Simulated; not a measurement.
**Response to strain in Ag**

Consider Ag in the fcc (Cu type) structure (space group Fm-3m, No. 225; a = 4.1046 Å; relaxed with 0.1 eV smearing). Axes: x, y, z lie along the cube axes.

Strains are applied to the cell and any free atomic positions relax; under biaxial strain the out-of-plane vector relaxes too.

Method: r2SCAN, no spin-orbit coupling, earlier PAW set.

Notes on the quantities. energy relative to the base: free energy F; pressure: mean of the normal stresses, compression positive.

| variant | energy relative to the base | pressure | shortest interatomic distance | space group |
|---|---|---|---|---|
| base | 0 meV/atom | 0.0 GPa | 2.902 Å | Fm-3m (No. 225) |
| biaxial strain −4.84 %, plane normal [001], relaxed out of plane | +30 meV/atom | 4.3 GPa | ___ | I4/mmm (No. 139) |
| biaxial strain −2.40 %, plane normal [001], relaxed out of plane | +6.1 meV/atom | 1.7 GPa | 2.833 Å | I4/mmm (No. 139) |
| biaxial strain −1.80 %, plane normal [001], relaxed out of plane | ___ | 1.2 GPa | ___ | I4/mmm (No. 139) |
| isotropic strain −0.58 % | +1.7 meV/atom | 1.9 GPa | 2.886 Å | Fm-3m (No. 225) |
| isotropic strain +0.23 % | +0.3 meV/atom | -0.7 GPa | 2.909 Å | Fm-3m (No. 225) |
| isotropic strain +2.32 % | +24 meV/atom | -5.8 GPa | 2.970 Å | Fm-3m (No. 225) |
| isotropic strain +2.64 % | +31 meV/atom | ___ | 2.979 Å | Fm-3m (No. 225) |
| uniaxial strain ε_zz = −5.89 % | +26 meV/atom | 7.6 GPa | 2.818 Å | I4/mmm (No. 139) |
| tensor shear ε_yz = +2.87 % | +8.2 meV/atom | 0.4 GPa | 2.819 Å | Immm (No. 71) |

Problem. Complete the table.

Solution. 
- biaxial strain −4.84 %, plane normal [001], relaxed out of plane, shortest interatomic distance: 2.762 Å
- biaxial strain −1.80 %, plane normal [001], relaxed out of plane, energy relative to the base: +3.3 meV/atom
- biaxial strain −1.80 %, plane normal [001], relaxed out of plane, shortest interatomic distance: 2.850 Å
- isotropic strain +2.64 %, pressure: -6.4 GPa

Whether these cells are dynamically stable was not tested.
